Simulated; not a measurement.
Amorphous alumina (Al$_{32}$O$_{48}$), 80 atoms at 3.00 g/cm³, one PBE-relaxed geometry, zone centre. Methods: PBE, scalar-relativistic without spin-orbit coupling; r2SCAN, scalar-relativistic without spin-orbit coupling; HSE06, scalar-relativistic without spin-orbit coupling. Plane waves to 420 eV (r2SCAN 500 eV); exact exchange is cut at the cell's faces. At PBE the levels at the filled edge of the gap are localised (band-tail or defect states), and the nearest spread-out levels lie 3.8 eV apart at the zone centre. All rungs ran without spin polarisation.

Preparation: random packing, a CHGNet melt and quench, and a DFT relaxation. O atoms were pushed apart under 1.9 Å during the dynamics, to hinder bonds among them. The hot cell started wider than the set density and was brought back towards it in steps. It is the lowest in DFT energy of 2 quenches. It is a model cell: composition and starting density were chosen by hand, and all elements were melted together. No dispersion term was used. A short ab initio anneal came between quench and relaxation. Its density started from a set value of 3.05 and ended at 3.00 g/cm³. Cooling (nominally 83 K/ps over its main leg) ran many orders faster than in experiment, which tends to leave more defects and strain. One small periodic cell is one sample of the glass; other quenches scatter about these values. The volume was free in the relaxation, at fixed shape. Stress components on the final sampling reach 4.1 GPa.

The relaxation ran on the zone centre alone. At PBE the level gap is 3.28 eV on a 2×2×2 Γ-centred mesh, and the spacing at the zone centre alone 3.28 eV.

Q: What zone-centre spacing does r2SCAN give, roughly?

A: 3.90 eV (+0.62 eV against PBE).

Q: What zone-centre spacing does HSE06 give, roughly?

A: 4.97 eV (+1.69 eV against PBE).

The highest filled and the lowest empty state spread over these numbers of atoms (participation numbers): PBE: 4.1 and 68.0; r2SCAN: 4.3 and 66.3; HSE06: 4.6 and 66.9.
